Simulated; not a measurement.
Consider HfN in the rock salt structure (space group Fm-3m, No. 225; a = 4.548 Å; relaxed with 0.1 eV smearing). Axes: x, y, z lie along the cube axes.

Level of theory: PBE, PAW, cutoff 420 eV, no spin-orbit coupling.

Perturbation: biaxial strain +1.00 %, plane normal [001], relaxed out of plane (Cartesian); in-plane vectors clamped, the third vector and the atoms free.

Q: Predict the new ratio −ε⊥/ε∥.

A: The ratio −ε⊥/ε∥ comes out as 0.38.

No phonon test of stability was made. The final runs are not spin-polarised. An odd electron count without spin: HfN.
